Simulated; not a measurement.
## Competing hops of interstitial Cl in hcp Ru, neutral cell

Defect: interstitial Cl in hcp Ru, neutral cell. Level of theory: PBE, PAW (plane waves to 420 eV).

Settings: 36 host sites, the relaxed PBE lattice, a 2×2×2 k-point mesh shifted by half a step along c, smearing 0.10 eV, spin-restricted, no image-charge correction. No zero-point or tunnelling terms. Sites that were not tried may lie lower.

Barriers: single points on a 4×4×4 k-point mesh shifted by half a step along c at the bands' geometries (they differ from the bands' own by up to 0.20 eV, and are uncertain by about as much).

| Route | Start site over the lowest site run (eV) | Hop (Å) | Forward barrier (eV) | Backward barrier (eV) | Neighbours at the start | Neighbours at the saddle | Saddle order | Forward, on the band's own sampling (eV) |
|---|---|---|---|---|---|---|---|---|
| a concerted move, in which Cl travels most | 0.30 | 1.62 | 0.70 | 0.99 | Ru at 2.04, 3 Ru at 2.06 Å | Ru at 2.03, 2 Ru at 2.04, 2 Ru at 2.49, Ru at 2.51, Ru at 2.56 Å | not checked, on a symmetry element | 0.90 |

Paths come from nudged elastic bands with a climbing image.  A band can be held on a symmetry element, so unchecked saddle points there may be too high. A further band (a concerted move, in which Cl travels most, 1.76 Å) gave 0.90 eV forward on its own sampling, 0.96 eV above the lowest site run, but a shoulder points to a second hump between its images, so it is not taken as a result.
